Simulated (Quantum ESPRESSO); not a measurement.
**One base run on Sr₃MgO₄ (Cmmm, 8 atoms in the cell) and variants with one or two settings moved**

```
Sr3MgO4
1.0
    3.19597    -6.56276     0.00000
    3.19597     6.56276     0.00000
    0.00000     0.00000     3.34354
Sr Mg O
3 1 4
Direct
  0.79421   0.20579   0.50000
  0.20579   0.79421   0.50000
  0.50000   0.50000   0.00000
  0.00000   0.00000   0.00000
  0.79168   0.79168   0.50000
  0.20832   0.20832   0.50000
  0.50000   0.00000   0.00000
  0.00000   0.50000   0.00000
```

Base run A: Quantum ESPRESSO with PBEsol, GBRV 1.5 ultrasoft (PBESOL) pseudopotentials, self-consistent single point.

Its settings: ecutwfc = 40 Ry; ecutrho = 200 Ry; occupations = smearing; smearing = gaussian; degauss = 0.000734986 Ry; potentials = {Sr: sr_pbesol_v1.uspp.F.UPF, Mg: mg_pbesol_v1.4.uspp.F.UPF, O: o_pbesol_v1.2.uspp.F.UPF}; K_POINTS = automatic 4 4 7 0 0 0; conv_thr = 1e-09 Ry; mixing_beta = 0.5.

The starting cell comes from a database of computed structures (which also holds hypothetical and non-ambient phases and stackings), without a prior relaxation at this level. Its lattice was rescaled by a random factor within 2.5 % of one.

ΔF is the free energy per atom less that of run A. A dash stands where there is no value to compare (another energy zero or no entropy term, no result, no spin, no clean gap, or a mesh too coarse for one). Total energies depend on the potentials, the functional and any Hubbard or dispersion term, so they are compared only between runs that share all of them.

Run A gave: pressure (GPa) -0.64; largest force (eV/Å) 0.208; gap on the mesh (eV) 1.137; k-points 28.

Runs:
- B: nbnd: default → 96
- C: pseudopotentials: {Sr: sr_pbesol_v1.uspp.F.UPF, Mg: mg_pbesol_v1.4.uspp.F.UPF, O: o_pbesol_v1.2.uspp.F.UPF} → {Sr: sr_pbe_v1.uspp.F.UPF, Mg: mg_pbe_v1.4.uspp.F.UPF, O: o_pbe_v1.2.uspp.F.UPF}; input_dft: default → revpbe; vdw_corr: default → grimme-d3; dftd3_version: default → 3; dftd3_threebody: default → false [revPBE-D3(0)]
- D: conv_thr: 1e-09 Ry → 0.0073 Ry
- E: lattice scaled by 1.015; ecutwfc: 40 Ry → 24 Ry; ecutrho: 200 Ry → 120 Ry
- F: degauss: 0.000734986 Ry → 0.02205 Ry
- G: K_POINTS: automatic 4 4 7 0 0 0 → automatic 6 6 9 0 0 0
- H: ecutwfc: 40 Ry → 20 Ry; ecutrho: 200 Ry → 100 Ry
- I: conv_thr: 1e-09 Ry → 0.0001 Ry
- J: pseudopotentials: {Sr: sr_pbesol_v1.uspp.F.UPF, Mg: mg_pbesol_v1.4.uspp.F.UPF, O: o_pbesol_v1.2.uspp.F.UPF} → {Sr: sr_pbe_v1.uspp.F.UPF, Mg: mg_pbe_v1.4.uspp.F.UPF, O: o_pbe_v1.2.uspp.F.UPF}; input_dft: default → pw91 [PW91]
- K: ecutwfc: 40 Ry → 65 Ry; ecutrho: 200 Ry → 520 Ry; pseudopotentials: {Sr: sr_pbesol_v1.uspp.F.UPF, Mg: mg_pbesol_v1.4.uspp.F.UPF, O: o_pbesol_v1.2.uspp.F.UPF} → {Sr: Sr_pbe_v1.uspp.F.UPF, Mg: mg_pbe_v1.4.uspp.F.UPF, O: O.pbe-n-kjpaw_psl.0.1.UPF}; input_dft: default → pbesol

Task: What does run C change against A?

Result: The pressure goes from -0.64 to 2.00 GPa, the largest force goes from 0.208 to 0.176 eV/Å and the gap on the mesh goes from 1.137 to 1.362 eV.

Task: What does run K change against A?

Result: The pressure goes from -0.64 to -0.80 GPa, the largest force moves little (0.208 to 0.207 eV/Å) and the gap on the mesh goes from 1.137 to 1.127 eV.

```
run  ΔF (meV/atom)  pressure (GPa)  largest force (eV/Å)  gap on the mesh (eV)  k-points
---  -------------  --------------  --------------------  --------------------  --------
A             0.00           -0.64                 0.208                 1.137        28
B             0.00           -0.64                 0.208                 1.137        28
C                –            2.00                 0.176                 1.362        28
D              2.7            0.09                 0.204                 0.928        28
E            674.4          -33.85                 0.133                 1.000        28
F             0.00           -0.64                 0.208                 1.137        28
G            -0.02           -0.64                 0.208                 1.137        65
H           2292.4          -83.99                 0.266                 1.038        28
I             0.01           -0.79                 0.190                 1.133        28
J                –            2.10                 0.255                 1.245        28
K                –           -0.80                 0.207                 1.127        28
```
